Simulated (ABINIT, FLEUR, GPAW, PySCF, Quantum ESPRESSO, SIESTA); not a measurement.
# One structure in several programs: Se (P3_121, 3 atoms in the cell)

Self-consistent single point.

```yaml
crystal:
  lattice:
    - [4.48815, 0.00000, 0.00000]
    - [-2.24408, 3.88685, 0.00000]
    - [0.00000, 0.00000, 4.96038]
  atoms:
    - { symbol: Se, position: [0.21789, 0.00000, 0.33333] }
    - { symbol: Se, position: [0.00000, 0.21789, 0.66667] }
    - { symbol: Se, position: [0.78211, 0.78211, 0.00000] }
```

Shared settings, as Quantum ESPRESSO writes them: occupations = smearing; smearing = fd; degauss = 0.00147 Ry; K_POINTS = automatic 2 2 2 0 0 0. Potentials and cutoffs stand in the table.

```csv
code,model,pressure (GPa),largest force (eV/Å),gap on the mesh (eV),cutoff
FLEUR,"PBE, all-electron FLAPW (FLEUR), scalar-relativistic valence",–,0.651,1.370,Kmax 3.9 1/bohr
ABINIT,"PBE, norm-conserving pseudopotentials (PseudoDojo nc-sr-05 PBE standard)",2.17,0.514,1.342,43 Ha
SIESTA,"GGA PBE, numerical atomic orbitals DZP, PseudoDojo PBE standard norm-conserving potentials (rewritten from UPF to PSML)",7.63,2.326,1.311,grid 300 Ry
GPAW,"PBE, GPAW PAW datasets PBE (gpaw-data 1.0.1)",2.18,0.519,1.345,600 eV
Quantum ESPRESSO,"PBE, PSlibrary ultrasoft (PBE) pseudopotentials",2.34,0.576,1.362,30 Ry
PySCF,"PBE, Gaussian basis gth-dzvp-molopt-sr, GTH pseudopotentials gth-pbe, FFT density fitting with multigrid",–,–,1.348,grid 50 Ha
```

A dash marks a value that a program does not give, or that is left out as unsure.

Gaps are read on the mesh. They change with the mesh, up in some programs and down in SIESTA, so these values are not converged in the mesh.

The spread over the programs that give each value: pressure within 5.46 GPa; largest force within 1.812 eV/Å; gap on the mesh within 0.059 eV.

SIESTA and PySCF use small atom-centred bases, whose incompleteness enters pressures, forces and empty levels differently from a plane-wave cutoff. FLEUR treats all electrons, but the usual bases taken here (sphere radii, linearisation, local orbitals, empty states) were not tested for convergence, so the values are no reference for the others. In the pressure, SIESTA (by 5.46) lies more than 1 GPa from the median of the plane-wave programs. In the force vectors, FLEUR (by 0.133) and SIESTA (by 1.808) lie more than 0.08 eV/Å from the median of the plane-wave programs.

On the base mesh (5 5 4 0 0 0) the same programs gave: Quantum ESPRESSO pressure 2.27 GPa, gap on the mesh 1.426 eV; ABINIT pressure 2.09 GPa, gap on the mesh 1.399 eV; GPAW pressure 2.09 GPa, gap on the mesh 1.400 eV; PySCF gap on the mesh 1.399 eV; FLEUR gap on the mesh 1.416 eV; SIESTA pressure 7.44 GPa, gap on the mesh 1.274 eV.

The values differ from the base mesh's, so the mesh still matters here: the table compares the programs at equal settings.

The starting cell comes from a database of computed structures (which also holds hypothetical and non-ambient phases and stackings), without a prior relaxation at this level. Its lattice was rescaled by a random factor within 2.5 % of one.

Left out of this page: CP2K (on another mesh); Elk (not drawn, or without a comparable value).
